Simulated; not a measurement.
# A computed series for BaTiO3: response to strain

The reference is BaTiO$_{3}$ (space group P4mm, No. 99).

```xyz
5
Lattice="3.9851 0.0000 0.0000 0.0000 3.9851 0.0000 0.0000 0.0000 4.2043" Properties=species:S:1:pos:R:3 pbc="T T T"
Ti     1.9926     1.9926     1.9250
Ba     0.0000     0.0000     3.9548
O      1.9926     1.9926     3.7365
O      1.9926     0.0000     1.7211
O      0.0000     1.9926     1.7211
```

Cartesian axes are those of the cell as printed.

Strains are applied to the cell and any free atomic positions relax. Under the isotropic and uniaxial strains, symmetry (P4mm and Pmm2) holds Ti on the polar axis z. The general strain leaves no symmetry (P1), and there Ti also moves sideways, so its gap reflects this shift as well as the strain. Tetragonal BaTiO3 is not the ground state at low temperature, which is rhombohedral.

Levels (PAW, earlier PAW set): PBE (420 eV, no spin-orbit coupling); PBEsol (420 eV, without spin-orbit coupling).

The base cell above is that of PBE; each level relaxes its own structures.

| case | band gap, PBE | band gap, PBEsol |
|---|---|---|
| isotropic strain −2.34 % | 1.94 eV | 1.94 eV |
| uniaxial strain ε_yy = −2.96 % | 1.90 eV | 1.90 eV |
| strain tensor (xx, yy, zz, yz, xz, xy) = (+0.23, −0.63, +1.02, +1.33, +0.32, −1.00) % | 2.12 eV | 2.01 eV |

The two levels differ by at most about 0.11 eV. They put the cases in the same order.

No phonon test of stability was made. All final runs are without spin polarisation.
